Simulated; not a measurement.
A geometry from early in the relaxation of CH3 on the (111) surface of silicon (2x1 π-bonded chains, buckling started the other way; a constructed slab, bottom: 2 H on 2 bottom sites), one in a cell of 52 Å², started at the site 'over Si at depth 1.3 Å #2'.

```
CELL_PARAMETERS angstrom
      7.73575     0.00000     0.00000
      0.00000     6.69935     0.00000
      0.00000     0.00000    31.00000
ATOMIC_POSITIONS crystal
  Si 0.00000 0.00000 0.35909
  Si 0.50000 0.00000 0.35909
  Si 0.25000 0.50000 0.35909
  Si 0.75000 0.50000 0.35909
  Si 0.00000 0.33333 0.38456
  Si 0.50000 0.33333 0.38456
  Si 0.25000 0.83333 0.38456
  Si 0.75000 0.83333 0.38456
  Si 0.00000 0.33718 0.46036
  Si 0.50000 0.33718 0.46036
  Si 0.25000 0.82915 0.46124
  Si 0.75000 0.82915 0.46124
  Si 0.25000 0.16598 0.48307
  Si 0.75000 0.16598 0.48307
  Si 0.00000 0.66697 0.48922
  Si 0.50000 0.66697 0.48922
  Si 0.25000 0.16478 0.55788
  Si 0.75000 0.16478 0.55788
  Si 0.00000 0.66551 0.56753
  Si 0.50000 0.66551 0.56753
  Si 0.00000 0.01223 0.58651
  Si 0.50000 0.01223 0.58651
  Si 0.25000 0.48623 0.59004
  Si 0.75000 0.48623 0.59004
  Si 0.00000 0.13023 0.65930
  Si 0.50000 0.13023 0.65930
  Si 0.25000 0.33737 0.66151
  Si 0.75000 0.33737 0.66151
  Si 0.00000 0.83527 0.70252
  Si 0.50000 0.83527 0.70252
  Si 0.25000 0.66701 0.68496
  Si 0.75000 0.66701 0.68496
  H  0.00000 0.00048 0.31059
  H  0.50000 0.00048 0.31059
  H  0.25000 0.49986 0.31055
  H  0.75000 0.49986 0.31055
  C  0.00000 0.13023 0.72769
  H  0.13315 0.13023 0.73962
  H  0.93343 0.26338 0.73962
  H  0.93343 0.99708 0.73962
```

Slab: 40 atoms, 12.2 Å thick at the start with caps and adatoms under the adsorbate (thin: gaps and levels are the slab's own); k 3x3x1, smearing 0.01 eV, dipole-corrected; one frame; no symmetry held; spin-polarised, no spin-orbit, no U, no dispersion correction.

Problem. Which of the free atoms feel forces over three tenths of the largest in PBE, and what are they? Held atoms (counted from 1): 1, 2, 3, 4, 5, 6, 7, 8, 9, 10, 11, 12, 13, 14, 15, 16, 33, 34, 35, 36.

Solution. 

```csv
atom,Fx (eV/Å),Fy,Fz
Si29,0.44,-2.28,-1.82
H40,-1.03,0.36,2.16
C37,0.87,1.02,-0.19
Si25,0.05,0.72,0.59
```
